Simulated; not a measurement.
Cell and atoms of amorphous C₆₄:

```xyz
64
Lattice="8.4970 0.0097 0.4590 0.0097 7.5269 -0.0871 0.4590 -0.0871 8.5517" Properties=species:S:1:pos:R:3 pbc="T T T"
C      2.5300     0.1059     2.7334
C      1.8822     0.4038     7.5908
C      6.5312     5.7355     4.9861
C      0.5193     1.4424     3.2344
C      6.8589     4.2678     1.6529
C      4.3859     4.8868     4.4780
C      2.4265     3.2408     4.9107
C      7.0722     6.7758     7.0160
C      3.9864     5.5710     5.6689
C      7.5633     0.1285     0.4301
C      2.3918     1.8388     1.1130
C      6.1399     6.1675     6.2313
C      1.7633     5.4039     2.2019
C      4.5760     0.6881     3.9645
C      7.5810     3.4423     8.0406
C      0.2930     0.8165     2.0105
C      7.9588     5.1346     3.4118
C      8.2689     4.3814     1.3077
C      4.8384     6.0307     6.7056
C      0.5331     0.0381     7.4194
C      5.7234     5.0369     4.0376
C      2.6001     5.8111     5.7962
C      6.7570     1.6763     4.8422
C      3.4294     1.9859     8.4371
C      3.7205     1.1868     4.9795
C      2.7658     5.1877     1.1208
C      5.9861     0.9622     3.8438
C      1.8086     7.2481     0.1208
C      4.7318     3.6713     0.4765
C      2.1143     6.2985     3.2724
C      3.9857     1.4529     6.3235
C      1.3126     3.4646     5.7783
C      1.7632     6.1679     4.7335
C      2.6092     2.4047     2.3337
C      7.4700     2.8540     6.7693
C      8.8748     3.9442     8.5016
C      2.2931     5.2895     7.1362
C      0.4759     4.9040     1.9968
C      1.3708     4.2319     7.0528
C      3.0581     5.9228     8.3998
C      6.6557     4.6936     2.9875
C      2.9777     1.2707     7.2830
C      3.3675     3.5047     2.6743
C      5.0571     7.0751     0.3614
C      2.5518     1.8085     4.5988
C      5.1056     2.1406     6.8385
C      7.8949     5.8183     4.6274
C      7.5746     0.5346     1.7976
C      6.8063     7.1385     8.3305
C      6.3268     2.2300     6.1471
C      5.0771     0.0320     1.8163
C      4.6414     2.6739     8.1224
C      8.6181     2.7195     5.9147
C      3.3882     3.9439     4.0322
C      4.5027     6.3801     8.0307
C      6.3051     0.5259     2.4622
C      0.3672     6.3929     5.0110
C      8.1869     1.9699     4.7316
C      3.7378     4.2807     1.4384
C      8.4025     6.9975     6.6490
C      4.0318     0.2072     2.7589
C      2.0188     1.4388     3.3500
C      1.7085     0.4788     1.4311
C      6.1325     3.8129     0.5379
```

Level of theory: PBE, scalar-relativistic without spin-orbit coupling (plane waves to 420 eV, PAW).

The cell was made by melting and quenching with the CHGNet potential and then relaxed with DFT. The hot cell started wider than the set density and was brought back towards it in steps. It is the lowest in DFT energy of 2 quenches. It is a model cell: composition and starting density were chosen by hand, and all elements were melted together. No dispersion term was used. A short ab initio anneal came between quench and relaxation. Its density started from a set value of 3.12 and ended at 2.34 g/cm³. The quench (nominally 620 K/ps over its main leg) was far faster than any real one, so the model tends to hold more defects than a real film. Values belong to this one cell and scatter from quench to quench. The volume was held where the preparation left it and the shape relaxed, at a PBE pressure of 4.1 GPa. Stress components on the final sampling reach 4.3 GPa. On a 2×2×2 Γ-centred mesh force components of up to 0.42 eV/Å stay, since the relaxation ran on one k-point at (1/4, 1/4, 1/4).

Bonds are counted up to C-C 1.74 Å.

Give the coordination numbers, mean bond lengths and angles.


```
Item                                                  Result
----------------------  ------------------------------------
Mean coordination of C            3.06 (60 with 3, 4 with 4)
Mean C-C bond           1.443 Å (spread 0.050 Å, 98 counted)
Bond angle at C                    mean 118.5°, spread 10.5°
```

Which atoms depart from the most common coordination of their element?

C1 has 4 (C61 1.51 Å, C30 1.53 Å, C62 1.56 Å, C63 1.58 Å); C40 has 4 (C28 1.49 Å, C26 1.52 Å, C55 1.56 Å, C37 1.61 Å); C62 has 4 (C45 1.41 Å, C4 1.50 Å, C34 1.52 Å, C1 1.56 Å); C63 has 4 (C28 1.44 Å, C11 1.55 Å, C16 1.57 Å, C1 1.58 Å).
